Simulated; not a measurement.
We consider CsCl-type FeAl, described by PBE (plane waves, PAW).

Numerical settings: plane-wave cutoff 520 eV, 22×22×22 k mesh, Fermi–Dirac smearing 0.032 eV (set by the program), no spin polarisation, scalar-relativistic PAW data made under PBE.

Computed at the level's own relaxed cell.

Hill averages of the elastic tensor: K = 179.9 GPa, G = 105.9 GPa. Volume 11.810 Å³/atom, mean atomic mass 41.413 u.

Question: Work out the density, the sound velocities of a polycrystal and the elastic Debye temperature, and Pugh's ratio at this level.

Answer: ρ = 1.66054 × 41.413/11.810 = 5.823 g/cm³. v_l = √[(K + 4G/3)/ρ] = 7.426 km/s and v_t = √(G/ρ) = 4.265 km/s. The mean follows from 3/v_m³ = 1/v_l³ + 2/v_t³: v_m = 4.737 km/s. Θ_D = (ħ/k_B) v_m (6π²/V)^(1/3) = 76.38 K Å s/km × 4.737 × 1.7116 Å⁻¹ = 619 K, counting all atoms of the cell. K/G = 1.70, to be set beside Pugh's rough bound of 1.75 between brittle and ductile metals.

The program is a code for electronic structure.
